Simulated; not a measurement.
Take VN in the rock salt structure (space group Fm-3m, No. 225; a = 4.103 Å; weakly magnetic (sensitive to the mesh)) as the base. Axes: x, y, z lie along the cube axes.

The values are results of an electronic-structure code, r2SCAN, PAW, cutoff 500 eV, spin-orbit coupling left out, not measurements.

Base values:

- Pressure: 0.0 GPa
- Shortest interatomic distance: 2.051 Å
- Band gap: zero

The change: the cell is compressed by 0.15 % along z with no lateral relaxation, atoms relaxed at fixed cell.

Task: Estimate the effect on the pressure.

Result: The pressure (mean of the normal stresses, compression positive) goes from zero to 0.5 GPa.

Task: Predict the new shortest interatomic distance.

Result: The shortest interatomic distance drops by 0.003 Å to 2.048 Å.

Task: How does this affect the energy relative to the base?

Result: The energy stays essentially unchanged.

Task: Estimate the effect on the band gap.

Result: The band gap is still zero.

Other magnetic orders, which the real material may have, were not ruled out. Without a gap, meshes like the base's 19×19×19 leave anisotropic stresses uncertain by several tenths of a GPa, and small strain energies with them. The cells carry an imposed strain or load. Stability against distortions was not tested. Starting moments died away, wholly or in part, for the base; another magnetic solution may exist.
